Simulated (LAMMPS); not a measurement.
LAMMPS 22 Jul 2025, classical MD, Buckingham with full ionic charges: MgO, 1728 atoms.

```text
units metal
atom_style charge
read_data unit.data
replicate 6 6 6
pair_style buck/coul/long 10.0
pair_coeff 1 1 0.0 1.0 0.0
pair_coeff 1 2 1428.5 0.2945 0.0
pair_coeff 2 2 22764.0 0.149 27.88
kspace_style pppm 0.0001
velocity all create 2400 4928 dist gaussian loop geom
fix 1 all nve
fix 2 all langevin 1200 1200 0.04 9876 zero yes
timestep 0.001
thermo 100
run 300
reset_timestep 0
write_restart start.rst
```

```text
read_restart start.rst
pair_style buck/coul/long 10.0
pair_coeff 1 1 0.0 1.0 0.0
pair_coeff 1 2 1428.5 0.2945 0.0
pair_coeff 2 2 22764.0 0.149 27.88
kspace_style pppm 0.0001
neighbor 2.0 bin
neigh_modify every 1 delay 0 check yes
fix 1 all nve
timestep 0.001
thermo_style custom step temp pe etotal press
thermo_modify format float %.10g
thermo 10
group probe id 1:48
dump probe probe custom 1000000 forces.txt id fx fy fz
dump_modify probe sort id format float %.8g
run 2000
```

box: 25.3 × 25.3 × 25.3 Å.

start: generated rock salt lattice, warmed in an untimed run.

Compared values: energy and forces of the first step, drift over the run.

Hardware: Arm Neoverse V2, 96 cores on 1 socket, no SMT, 1 L3 cache group.

Wall times, medians of two to five repeats, each run alone on the node (launch to exit). Processes are pinned to neighbouring cores unless said otherwise. The build: PyPI wheel: MPICH, OPENMP and OPT packages; another build can shift the numbers. Scratch files lie in a memory file system. A preparatory run goes ahead and isn't timed.

Started as
```bash
# ahead of the timed run: OMP_NUM_THREADS=1 mpirun -np 48 lmp -in in.warm -log none -nocite
OMP_NUM_THREADS=1 mpirun -np 48 lmp -in in.lmp -log log.lammps -nocite
```
(48 ranks, steps = 2000, timestep = 1 fs) it takes 1.2 s and 0 neighbour list builds.

### Question
Estimate the wall time with steps = 400, timestep = 5 fs.

### Answer
About 0.40 s (3 runs within 3 %): 3.0× as fast. The largest move is in long-range solver (Kspace): 0.48 s to 0.097 s. The steps go from 2000 to 400. Both runs cover 2 ps. Energy and forces of the first step are the same, but the total energy drifts by 0.48 meV/atom instead of -0.015 meV/atom.
